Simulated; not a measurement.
Start of a relaxation of AlAs/MgS (001) superlattice on AlAs, mixed-anion interfaces in a 2x1 pattern (MgS held in this type, which need not be the stable form):

```yaml
crystal:
  lattice:
    - [8.10244, 0.00000, 0.00000]
    - [0.00000, 4.05122, 0.00000]
    - [0.00000, 0.00000, 34.21003]
  atoms:
    - { symbol: S, position: [0.25000, 0.00000, 0.00000] }
    - { symbol: As, position: [0.75000, 0.00000, 0.00000] }
    - { symbol: Al, position: [0.25000, 0.50000, 0.04185] }
    - { symbol: Al, position: [0.75000, 0.50000, 0.04185] }
    - { symbol: As, position: [0.00000, 0.50000, 0.08371] }
    - { symbol: As, position: [0.50000, 0.50000, 0.08371] }
    - { symbol: Al, position: [0.00000, 0.00000, 0.12556] }
    - { symbol: Al, position: [0.50000, 0.00000, 0.12556] }
    - { symbol: As, position: [0.25000, 0.00000, 0.16741] }
    - { symbol: As, position: [0.75000, 0.00000, 0.16741] }
    - { symbol: Al, position: [0.25000, 0.50000, 0.20926] }
    - { symbol: Al, position: [0.75000, 0.50000, 0.20926] }
    - { symbol: As, position: [0.00000, 0.50000, 0.25112] }
    - { symbol: As, position: [0.50000, 0.50000, 0.25112] }
    - { symbol: Al, position: [0.00000, 0.00000, 0.29297] }
    - { symbol: Al, position: [0.50000, 0.00000, 0.29297] }
    - { symbol: As, position: [0.25000, 0.00000, 0.33482] }
    - { symbol: As, position: [0.75000, 0.00000, 0.33482] }
    - { symbol: Al, position: [0.25000, 0.50000, 0.37668] }
    - { symbol: Al, position: [0.75000, 0.50000, 0.37668] }
    - { symbol: As, position: [0.00000, 0.50000, 0.41853] }
    - { symbol: As, position: [0.50000, 0.50000, 0.41853] }
    - { symbol: Al, position: [0.00000, 0.00000, 0.46038] }
    - { symbol: Al, position: [0.50000, 0.00000, 0.46038] }
    - { symbol: S, position: [0.25000, 0.00000, 0.50224] }
    - { symbol: As, position: [0.75000, 0.00000, 0.50224] }
    - { symbol: Mg, position: [0.25000, 0.50000, 0.54372] }
    - { symbol: Mg, position: [0.75000, 0.50000, 0.54372] }
    - { symbol: S, position: [0.00000, 0.50000, 0.58520] }
    - { symbol: S, position: [0.50000, 0.50000, 0.58520] }
    - { symbol: Mg, position: [0.00000, 0.00000, 0.62668] }
    - { symbol: Mg, position: [0.50000, 0.00000, 0.62668] }
    - { symbol: S, position: [0.25000, 0.00000, 0.66816] }
    - { symbol: S, position: [0.75000, 0.00000, 0.66816] }
    - { symbol: Mg, position: [0.25000, 0.50000, 0.70964] }
    - { symbol: Mg, position: [0.75000, 0.50000, 0.70964] }
    - { symbol: S, position: [0.00000, 0.50000, 0.75112] }
    - { symbol: S, position: [0.50000, 0.50000, 0.75112] }
    - { symbol: Mg, position: [0.00000, 0.00000, 0.79260] }
    - { symbol: Mg, position: [0.50000, 0.00000, 0.79260] }
    - { symbol: S, position: [0.25000, 0.00000, 0.83408] }
    - { symbol: S, position: [0.75000, 0.00000, 0.83408] }
    - { symbol: Mg, position: [0.25000, 0.50000, 0.87556] }
    - { symbol: Mg, position: [0.75000, 0.50000, 0.87556] }
    - { symbol: S, position: [0.00000, 0.50000, 0.91704] }
    - { symbol: S, position: [0.50000, 0.50000, 0.91704] }
    - { symbol: Mg, position: [0.00000, 0.00000, 0.95852] }
    - { symbol: Mg, position: [0.50000, 0.00000, 0.95852] }
```

These are PBE (plane waves to 420 eV, PAW) values and carry that method's errors. Scalar-relativistic, without spin–orbit coupling. Its k-point mesh 3×6×1, Fermi–Dirac width 0.01 eV.

Held fixed: cell quantities a, b, angles; free forces relaxed under 0.025 eV/Å.

Problem. What does it relax into, and how much energy is released?

Solution. The energy falls by 0.322 eV, and the end has space group Pmm2, which the start had and the run cannot lower.

```yaml
crystal:
  lattice:
    - [8.10244, 0.00000, 0.00000]
    - [0.00000, 4.05122, 0.00000]
    - [0.00000, 0.00000, 34.21530]
  atoms:
    - { symbol: S, position: [0.25000, 0.00000, 0.00424] }
    - { symbol: As, position: [0.75000, 0.00000, 0.00194] }
    - { symbol: Al, position: [0.25000, 0.50000, 0.04385] }
    - { symbol: Al, position: [0.75000, 0.50000, 0.04082] }
    - { symbol: As, position: [0.99921, 0.50000, 0.08389] }
    - { symbol: As, position: [0.50079, 0.50000, 0.08389] }
    - { symbol: Al, position: [0.00391, 0.00000, 0.12569] }
    - { symbol: Al, position: [0.49609, 0.00000, 0.12569] }
    - { symbol: As, position: [0.25000, 0.00000, 0.16851] }
    - { symbol: As, position: [0.75000, 0.00000, 0.16652] }
    - { symbol: Al, position: [0.25000, 0.50000, 0.21015] }
    - { symbol: Al, position: [0.75000, 0.50000, 0.20852] }
    - { symbol: As, position: [0.99760, 0.50000, 0.25114] }
    - { symbol: As, position: [0.50240, 0.50000, 0.25114] }
    - { symbol: Al, position: [0.99756, 0.00000, 0.29296] }
    - { symbol: Al, position: [0.50244, 0.00000, 0.29296] }
    - { symbol: As, position: [0.25000, 0.00000, 0.33374] }
    - { symbol: As, position: [0.75000, 0.00000, 0.33577] }
    - { symbol: Al, position: [0.25000, 0.50000, 0.37531] }
    - { symbol: Al, position: [0.75000, 0.50000, 0.37789] }
    - { symbol: As, position: [0.00558, 0.50000, 0.41837] }
    - { symbol: As, position: [0.49442, 0.50000, 0.41837] }
    - { symbol: Al, position: [0.99430, 0.00000, 0.45995] }
    - { symbol: Al, position: [0.50570, 0.00000, 0.45995] }
    - { symbol: S, position: [0.25000, 0.00000, 0.49783] }
    - { symbol: As, position: [0.75000, 0.00000, 0.50121] }
    - { symbol: Mg, position: [0.25000, 0.50000, 0.54255] }
    - { symbol: Mg, position: [0.75000, 0.50000, 0.54641] }
    - { symbol: S, position: [0.00776, 0.50000, 0.58584] }
    - { symbol: S, position: [0.49224, 0.50000, 0.58584] }
    - { symbol: Mg, position: [0.00445, 0.00000, 0.62719] }
    - { symbol: Mg, position: [0.49555, 0.00000, 0.62719] }
    - { symbol: S, position: [0.25000, 0.00000, 0.66970] }
    - { symbol: S, position: [0.75000, 0.00000, 0.66721] }
    - { symbol: Mg, position: [0.25000, 0.50000, 0.71077] }
    - { symbol: Mg, position: [0.75000, 0.50000, 0.70880] }
    - { symbol: S, position: [0.99696, 0.50000, 0.75105] }
    - { symbol: S, position: [0.50304, 0.50000, 0.75105] }
    - { symbol: Mg, position: [0.99650, 0.00000, 0.79237] }
    - { symbol: Mg, position: [0.50350, 0.00000, 0.79237] }
    - { symbol: S, position: [0.25000, 0.00000, 0.83219] }
    - { symbol: S, position: [0.75000, 0.00000, 0.83506] }
    - { symbol: Mg, position: [0.25000, 0.50000, 0.87312] }
    - { symbol: Mg, position: [0.75000, 0.50000, 0.87679] }
    - { symbol: S, position: [0.00776, 0.50000, 0.91623] }
    - { symbol: S, position: [0.49224, 0.50000, 0.91623] }
    - { symbol: Mg, position: [0.00246, 0.00000, 0.95769] }
    - { symbol: Mg, position: [0.49754, 0.00000, 0.95769] }
```
